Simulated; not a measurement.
Consider WC (space group P-6m2, No. 187; a = 2.899 Å, c = 2.828 Å).

Structures relaxed with PBEsol, spin-orbit coupling left out, earlier PAW set.

Base:

Simulated powder pattern, Co Kα, λ = 1.79026 Å (kinematic, ideal powder, no thermal factors, no anomalous dispersion; the 8 strongest lines at most, above 2 %, up to 2θ = 90°):

```csv
2θ (°),I/Imax (%),hkl
36.91,43,(001)
41.78,100,(100)
56.95,94,(101)
76.28,22,(110)
78.55,6.8,(002)
87.89,27,(111)
```

Perturbation: N takes the place of C on all its sites, then cell and atoms are relaxed.

Question: How do the reflections move or split?

Answer: 
Simulated powder pattern, Co Kα, λ = 1.79026 Å (kinematic, ideal powder, no thermal factors, no anomalous dispersion; the 8 strongest lines at most, above 2 %, up to 2θ = 90°):

```csv
2θ (°),I/Imax (%),hkl
36.28,46,(001)
42.64,99,(100)
57.20,100,(101)
77.02,7.7,(002)
78.06,22,(110)
89.25,28,(111)
```

The indices refer to each structure's own conventional cell; one index is shown for lines that coincide.

Stability against distortions was not tested. The final runs are not spin-polarised. An odd electron count without spin: WN.
